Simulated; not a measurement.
Terminations of the (110) surface of bcc Nb, measured from the surface 'clean 1x1'. Atoms come from or go to: Al: fcc Al, Bi: rhombohedral Bi, Cl: ½ Cl2(g), Fe: bcc Fe, ferromagnetic, I: ½ I2(g), In: tetragonal indium, Mn: fcc-type Mn, layered antiferromagnet, Nb: bcc Nb, Pb: fcc Pb, Re: hcp Re, Zn: hcp Zn. ΔE is the energy of forming the row's surface from that one (negative: more stable at these reservoirs); the vacuum level's shift is aligned on the shared bottom. No zero-point or thermal terms. These are constructed structures in small cells; real faces may alloy, dewet or reconstruct in larger ones, and not all known structures of the face are among them. Slabs of about 12 Å with all that they carry, Fermi-Dirac smearing of 0.1 eV. Bottom of the slabs: a bare face, its two planes held. Relaxed from the named starts with such symmetry as they have, on meshes of like density; energies extrapolated to zero smearing; no spin-orbit coupling, no U. Spin-polarised runs, if any, are marked in brackets, and their order is one that fits the cell; the others ran without spin. A dash marks a value that is undefined for that row (no clear gap, or no work function of a gapped slab) or was not read reliably on its mesh.

Level of theory: PBE (plane waves to 420 eV, PAW).

```csv
surface,atoms added per 1x1,ΔE per 1x1 (eV),shift of the vacuum level (eV),work function (eV)
"p(2x2) layer of Bi, one a cell, on the site that continues the host's stacking",+0.25 Bi,-0.34,0.07,4.57
"a cell of two sites (a+b, b-a) layer of Cl, one a cell, on the site that continues the host's stacking",+0.5 Cl,-1.52,-0.42,4.07
"p(2x2), one Nb adatom",+0.25 Nb,?,-1.01,3.48
a layer of Zn in place of the second plane,"-1 Nb, +1 Zn",?,0.38,4.88
a layer of Re in place of the third plane,"-1 Nb, +1 Re",?,0.02,4.50
a pseudomorphic layer of In in the host's stacking,+1 In,-0.56,-0.46,4.03
"a layer of Mn in place of the second plane [spin, 0.6 μB a cell]","+1 Mn, -1 Nb",0.26,-0.05,4.45
"a cell of two sites (a+b, b-a) layer of I, one a cell, on the site that continues the host's stacking",+0.5 I,-1.07,-1.02,3.47
a pseudomorphic layer of Al in the host's stacking,+1 Al,?,-0.22,4.28
a layer of Zn in place of the third plane,"-1 Nb, +1 Zn",0.07,-0.01,4.48
"a cell of two sites (a+b, b-a) surface alloy, Pb on one Nb site of the top plane","-0.5 Nb, +0.5 Pb",-0.39,-0.52,3.97
"a pseudomorphic layer of Fe in the host's stacking [spin, 2.3 μB a cell]",+1 Fe,0.26,-0.52,3.98
```

**Question.** Some entries are withheld; supply them.

**Answer.** 
- p(2x2), one Nb adatom, ΔE per 1x1 (eV): 0.40
- a layer of Zn in place of the second plane, ΔE per 1x1 (eV): 0.41
- a layer of Re in place of the third plane, ΔE per 1x1 (eV): -0.38
- a pseudomorphic layer of Al in the host's stacking, ΔE per 1x1 (eV): -0.67
